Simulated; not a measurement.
Base system: ZnS in the zinc blende structure (space group F-43m, No. 216).

```xyz
2
Lattice="0.0000 2.6783 2.6783 2.6783 0.0000 2.6783 2.6783 2.6783 0.0000" Properties=species:S:1:pos:R:3 pbc="T T T"
Zn     0.0000     0.0000     0.0000
S      1.3392     1.3392     1.3392
```

Cartesian axes are those of the cell as printed.

All numbers come from an electronic-structure code, PBEsol, PAW, cutoff 420 eV, no SOC.

Strains are applied to the cell and any free atomic positions relax.

One change was made to it. Results:

The energy goes up by 0.6 meV/atom; the valence-band top at Γ (three highest levels, from the VBM) goes from 0.00, 0.00, 0.00 eV to 0.00, 0.00, -0.04 eV; the band gap decreases by 0.06 eV (2.09 eV → 2.03 eV); the gap character is still direct at Γ.

Which of these changes matches the shifts?
(A) uniaxial strain ε_zz = −1.00 %
(B) uniaxial strain ε_zz = −1.50 %
(C) uniaxial strain ε_zz = −2.50 %
(D) uniaxial strain ε_zz = +1.00 %
(E) uniaxial strain ε_zz = +2.50 %

D, uniaxial strain ε_zz = +1.00 %. For comparison, the band gap in the other runs: uniaxial strain ε_zz = −2.50 % gives 2.13 eV; uniaxial strain ε_zz = −1.50 % gives 2.11 eV; uniaxial strain ε_zz = +2.50 % gives 1.95 eV; uniaxial strain ε_zz = −1.00 % gives 2.10 eV.

No phonon test of stability was made. k-point labels follow each cell's own Brillouin zone.
